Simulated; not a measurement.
Start of a relaxation of (Ga,In)As alloy cell Ga7InAs8 (zinc blende start), prepared with a machine-learned potential:

```yaml
crystal:
  lattice:
    - [-5.81121, 5.81118, 5.81121]
    - [5.81119, -5.81118, 5.81119]
    - [5.81121, 5.81118, -5.81121]
  atoms:
    - { symbol: Ga, position: [0.00159, 0.24980, 0.75159] }
    - { symbol: In, position: [0.00296, 0.50000, 0.49976] }
    - { symbol: Ga, position: [0.99987, 0.75161, 0.25160] }
    - { symbol: Ga, position: [0.25007, 0.00155, 0.75020] }
    - { symbol: Ga, position: [0.00020, 0.00155, 0.00007] }
    - { symbol: Ga, position: [0.24999, 0.24839, 0.49825] }
    - { symbol: Ga, position: [0.25146, 0.50000, 0.24998] }
    - { symbol: Ga, position: [0.50160, 0.75161, 0.74987] }
    - { symbol: Ga, position: [0.25178, 0.75020, 0.00178] }
    - { symbol: Ga, position: [0.49864, 0.99845, 0.49852] }
    - { symbol: Ga, position: [0.49576, 0.24555, 0.24576] }
    - { symbol: In, position: [0.74976, 0.50000, 0.75296] }
    - { symbol: Ga, position: [0.49998, 0.50000, 0.00146] }
    - { symbol: Ga, position: [0.75022, 0.75445, 0.50022] }
    - { symbol: Ga, position: [0.74852, 0.99845, 0.24864] }
    - { symbol: Ga, position: [0.74825, 0.24838, 0.99999] }
    - { symbol: As, position: [0.25084, 0.50000, 0.00084] }
    - { symbol: As, position: [0.26392, 0.76505, 0.76417] }
    - { symbol: As, position: [0.25098, 0.00000, 0.50097] }
    - { symbol: As, position: [0.49929, 0.24999, 0.99923] }
    - { symbol: As, position: [0.24923, 0.24999, 0.24929] }
    - { symbol: As, position: [0.48562, 0.50000, 0.75077] }
    - { symbol: As, position: [0.49924, 0.75001, 0.49930] }
    - { symbol: As, position: [0.75098, 0.00000, 0.00098] }
    - { symbol: As, position: [0.50087, 0.00013, 0.25087] }
    - { symbol: As, position: [0.74912, 0.23495, 0.74887] }
    - { symbol: As, position: [0.73542, 0.50000, 0.48542] }
    - { symbol: As, position: [0.01417, 0.76505, 0.01392] }
    - { symbol: As, position: [0.74930, 0.75001, 0.24924] }
    - { symbol: As, position: [0.00074, 0.99987, 0.75074] }
    - { symbol: As, position: [0.99887, 0.23495, 0.49912] }
    - { symbol: As, position: [0.00077, 0.50000, 0.23562] }
```

Calculation: PBE (plane waves to 420 eV, PAW). Spin–orbit coupling is left out. Its k-point mesh 3×3×3, Fermi–Dirac width 0.01 eV.

Held fixed: nothing of the cell; free forces relaxed under 0.03 eV/Å.

**Question.** What does it relax into, and how much energy is released?

**Answer.** The energy falls by 0.040 eV, and the end has space group Fmm2, which the start had and the run cannot lower.

```yaml
crystal:
  lattice:
    - [-5.79663, 5.80267, 5.79663]
    - [5.80116, -5.80267, 5.80116]
    - [5.79663, 5.80267, -5.79663]
  atoms:
    - { symbol: Ga, position: [0.00184, 0.24488, 0.75184] }
    - { symbol: In, position: [0.00215, 0.50000, 0.49829] }
    - { symbol: Ga, position: [0.00243, 0.75412, 0.25169] }
    - { symbol: Ga, position: [0.25242, 0.00399, 0.75244] }
    - { symbol: Ga, position: [0.00244, 0.00399, 0.00242] }
    - { symbol: Ga, position: [0.24757, 0.24588, 0.49831] }
    - { symbol: Ga, position: [0.25130, 0.50000, 0.24770] }
    - { symbol: Ga, position: [0.50169, 0.75412, 0.75243] }
    - { symbol: Ga, position: [0.25696, 0.75512, 0.00696] }
    - { symbol: Ga, position: [0.49845, 0.99601, 0.49842] }
    - { symbol: Ga, position: [0.49413, 0.24692, 0.24413] }
    - { symbol: In, position: [0.74829, 0.50000, 0.75215] }
    - { symbol: Ga, position: [0.49770, 0.50000, 0.00130] }
    - { symbol: Ga, position: [0.74721, 0.75308, 0.49721] }
    - { symbol: Ga, position: [0.74842, 0.99601, 0.24845] }
    - { symbol: Ga, position: [0.74831, 0.24588, 0.99757] }
    - { symbol: As, position: [0.24955, 0.50000, 0.99955] }
    - { symbol: As, position: [0.26195, 0.76406, 0.76345] }
    - { symbol: As, position: [0.25210, 0.00000, 0.50210] }
    - { symbol: As, position: [0.50034, 0.25135, 0.99893] }
    - { symbol: As, position: [0.24893, 0.25135, 0.25034] }
    - { symbol: As, position: [0.48543, 0.50000, 0.75014] }
    - { symbol: As, position: [0.49757, 0.74865, 0.49899] }
    - { symbol: As, position: [0.75210, 0.00000, 0.00210] }
    - { symbol: As, position: [0.50362, 0.00305, 0.25362] }
    - { symbol: As, position: [0.74939, 0.23594, 0.74789] }
    - { symbol: As, position: [0.73664, 0.50000, 0.48664] }
    - { symbol: As, position: [0.01345, 0.76406, 0.01195] }
    - { symbol: As, position: [0.74899, 0.74865, 0.24757] }
    - { symbol: As, position: [0.00057, 0.99695, 0.75057] }
    - { symbol: As, position: [0.99789, 0.23594, 0.49939] }
    - { symbol: As, position: [0.00014, 0.50000, 0.23543] }
```
